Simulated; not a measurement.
## Pressure series in ZnInGaO4

The reference is an ordered model of ZnInGaO4 (space group R3m, No. 160), with Ga and Zn in separate layers; in the real crystal they share the same sites at random.

```xyz
7
Lattice="1.6575 0.9570 8.5848 -1.6575 0.9570 8.5848 0.0000 -1.9139 8.5848" Properties=species:S:1:pos:R:3 pbc="T T T"
In     0.0000     0.0000    25.6783
Ga     0.0000     0.0000     5.4823
Zn     0.0000     0.0000    20.1221
O      0.0000     0.0000     3.5098
O      0.0000     0.0000    22.6338
O      0.0000     0.0000     7.4369
O      0.0000     0.0000    18.1540
```

Cell and atoms are relaxed at each pressure.

Computed with PBEsol, PAW, 420 eV (no SOC), earlier PAW set.

```csv
pressure (GPa),volume per atom (Å³/atom)
0,11.672
0.9,11.612
2.1,11.533
4.5,11.386
9,11.134
15,10.838
22.5,?
30,10.244
```

Q: Fit the third-order Birch–Murnaghan form P(V) = (3B₀/2)[(V₀/V)^(7/3) − (V₀/V)^(5/3)]·[1 + (3/4)(B₀′ − 4)((V₀/V)^(2/3) − 1)] (squares taken in P) to the rows shown and predict the withheld row.

A: Least squares on the printed values gives V₀ = 11.672 Å³/atom, B₀ = 171 GPa, B₀′ = 4.5; this predicts 10.520 Å³/atom, and the run gives 10.520 Å³/atom, in agreement.

Load acts through the strain it causes; cell and atoms are relaxed under it. Whether these cells are dynamically stable was not tested. Competing high-pressure phases were not computed.
